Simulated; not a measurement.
Y on the Si site in 3C silicon carbide (start: the Si site; 64-site cell, 2×2×2 shifted sampling). All values below come from PBE, PAW (plane waves to 420 eV). Total energies of the localised charge states, counted from that of charge 0, and their image corrections (point charge with alignment); the host's valence-band maximum lies at 9.291 eV on the cells' energy zero and its gap is 1.37 eV.

```csv
charge,moment (μB),E − E(first) (eV),correction (eV)
0,1.0,0.000,0.000
−1,not spin-polarised,9.914,-0.115
```

### Question
Derive the transition levels above the valence-band maximum and say which of them are thermodynamic.

### Answer
A level is the Fermi energy at which two charges have equal formation energy: ε(q/q′) = [E(q′) + corr(q′) − E(q) − corr(q)] / (q − q′) − E_VBM.
ε(0/−1) = [(9.914 + -0.115) − (0.000 + 0.000)] / 1 − 9.291 = 0.51 eV
Thermodynamic levels at least 0.1 eV inside the gap: (0/−1) at 0.51 eV. This value is rough: the correction of charge −1 is negative, where the point-charge term alone would be positive, so it rests on the potential alignment. Charges with a result: +1, 0, −1. Others weren't obtained, and one of them could lie lower, also by skipping a charge. Charge +1 has its level within 0.1 eV of a band edge or past it. Flagged in the runs: a doubtful potential alignment, a strain field that reaches the edge of the cell.
